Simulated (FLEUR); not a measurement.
**Several settings converged on Pt (Fm-3m, 1 atom in the cell)**

```xyz
1
Lattice="0.0000 1.9541 1.9541 1.9541 0.0000 1.9541 1.9541 1.9541 0.0000" Properties=species:S:1:pos:R:3 pbc="T T T"
Pt     0.0000     0.0000     0.0000
```

Base method: FLEUR with PBEsol, all-electron FLAPW (FLEUR), scalar-relativistic valence.

Base settings: Kmax = 4.1 1/bohr; GmaxXC = 12.3 1/bohr; xcFunctional = PBEs; jspins = 1; l_soc = F; mode = hist; fermiSmearingEnergy = 0.00367493 Htr; mesh (inpgen div1-3) = 10 10 10; inpgen gamma flag = true; Gmax = 12.3 1/bohr.

Core times come from one kind of shared machine, to one figure; runs under 30 s give none.

**Shifted k-point meshes**

In this ladder: kpt_gamma = false.

Only quantities that move along the ladder and can be compared are tabulated.

| kpt_div | free energy less the last step's (meV/atom) | core time / last (rough) |
|---|---|---|
| 4 4 4 | 7.43 | – |
| 6 6 6 | -9.31 | – |
| 8 8 8 | -0.03 | – |
| 10 10 10 | 0.65 | – |
| 12 12 12 | -0.44 | 0.07 |
| 14 14 14 | 0.15 | 0.10 |
| 28 28 28 | 0.00 | 1 |

Coarsest kpt_div that holds the free energy within 2 meV/atom of the last step, with all finer ones: 8 8 8; the step before is off by 9.3 meV/atom.

**The width of Gaussian smearing**

In this ladder: mode = gauss; kpt_div = 16 16 16.

Narrow widths need finer meshes than wide ones, so the last steps can hold mesh noise.

Only quantities that move along the ladder and can be compared are tabulated; pressure and forces are left out, as mesh noise rules them at narrow widths.

```tsv
fermiSmearingEnergy	total energy (no entropy term) less the last step's (meV/atom)
0.0367493 Htr	193.60
0.0183747 Htr	66.35
0.0110248 Htr	30.26
0.00734986 Htr	15.47
0.00367493 Htr	3.91
0.00183747 Htr	0.00
```

Widest fermiSmearingEnergy that holds the total energy (no entropy term) within 5 meV/atom: not settled: the last two steps still differ by 3.9 meV/atom, over half the tolerance, so the ladder does not show it.

On the base run: the starting cell has typed, rounded lattice constants, without a prior relaxation at this level. Its lattice was rescaled by up to half a per cent. Spin polarisation is off. Values depend on the basis (sphere radii, cutoffs, local orbitals), which need not be converged.

Left out of this page: 2 runs of the series outside the window shown, repeating another row's setting, or not comparable; 1 run of the series failed or unconverged.
